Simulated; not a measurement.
We consider PbI2 (P3m1, No. 156), described by PBE-D3(BJ) (plane waves, PAW).

Numerical settings: plane-wave cutoff 500 eV, 12×12×2 k mesh (along the axes of the cell as run), Fermi–Dirac smearing 0.05 eV, scalar-relativistic PAW data made under PBE.

Computed at the level's own relaxed cell.

Q: Estimate the volume per atom, equilibrium lattice constant a, c axis length and band gap that the calculation returns.

A: 
- volume per atom = 41.93 Å³/atom
- equilibrium lattice constant a = 4.555 Å
- c axis length = 21.001 Å
- band gap = 2.19 eV (on the SCF k mesh)

Spin–orbit coupling is not included; with these elements it can move the gap by several tenths of an eV or more.

The computed numbers hold no vibrational or temperature effects.

It cost roughly 7 core-minutes of CPU time.

The program is a first-principles code.
